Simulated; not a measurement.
# KTaO3: isotropic strain +3.00 %

Start from KTaO3 in the cubic perovskite structure (space group Pm-3m, No. 221; a = 4.0244 Å).

Now apply this change: an isotropic linear strain of +3.00 %, atoms relaxed at fixed cell.

All numbers come from PBE (PAW; 420 eV plane waves; no SOC). k-mesh 8×8×8 (Γ-centred); smearing 0.05 eV (Fermi–Dirac).

```tsv
quantity	base	changed	shift
space group	Pm-3m (No. 221)	Pm-3m (No. 221)	–
shortest interatomic distance	201.2 pm	207.3 pm	+6.04 pm
energy relative to the base (free energy F)	0 meV/atom	+56 meV/atom	+56 meV/atom
pressure	0.01 GPa	-13.67 GPa	-13.68 GPa
band gap	2.16 eV	1.95 eV	-0.21 eV
gap character	indirect, R → Γ	indirect, R → Γ	–
smallest direct gap	2.78 eV	2.58 eV	-0.20 eV
mean gap deformation potential ΔEg/Δln V	–	-2.4 eV	–
width of the top valence band	1.07 eV	0.99 eV	-0.070 eV
```

Final structure:

```
CELL_PARAMETERS angstrom
      4.14509     0.00000     0.00000
      0.00000     4.14509     0.00000
      0.00000     0.00000     4.14509
ATOMIC_POSITIONS crystal
  K  0.00000 0.00000 0.00000
  Ta 0.50000 0.50000 0.50000
  O  0.50000 0.00000 0.50000
  O  0.00000 0.50000 0.50000
  O  0.50000 0.50000 0.00000
```

Cost of the whole job for the changed cell (relaxation, final SCF and bands): about 18 core-seconds (a rough figure).

With Ta present, leaving out spin-orbit coupling can change the band edges. Stability against distortions was not tested.
